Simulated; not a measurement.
TiSi2 with two functionals, uniaxial strain ε_yy = −1.61 %

The parent structure is TiSi₂ (space group Fddd, No. 70; a = 4.806 Å, b = 8.265 Å, c = 8.565 Å). Axes: x, y, z lie along a, b, c of the conventional cell.

(Cell as relaxed with PBE.)

Levels (PAW, earlier PAW set): PBE (420 eV, without spin-orbit coupling); r2SCAN (500 eV, spin-orbit coupling left out).

Each level relaxes its own structure.

```json
[
 {"base": "volume per atom", "PBE": "14.18 Å³", "r2SCAN": "13.97 Å³"},
 {"base": "band gap", "PBE": "zero", "r2SCAN": "zero"}
]
```

One thing is altered: uniaxial strain ε_yy = −1.61 %, all other strain components held at zero; the atoms relax in the strained cell.

```json
[
 {"quantity": "shortest interatomic distance", "PBE": "2.532 Å", "r2SCAN": "2.517 Å"},
 {"quantity": "energy relative to the base (free energy F)", "PBE": "+3.9 meV/atom", "r2SCAN": "+3.9 meV/atom"},
 {"quantity": "pressure (mean of the normal stresses, compression positive)", "PBE": "2.1 GPa", "r2SCAN": "2.2 GPa"},
 {"quantity": "band gap", "PBE": "zero", "r2SCAN": "zero"}
]
```

PBE's shortest interatomic distance lies 0.015 Å above r2SCAN's (0.6 %); the two agree on the energy relative to the base and band gap. Neither level is exact; r2SCAN is the comparison here, not a measurement.

Without a gap, meshes like the base's 13×13×13 leave anisotropic stresses uncertain by several tenths of a GPa, and small strain energies with them. No phonon test of stability was made. The final runs are not spin-polarised.
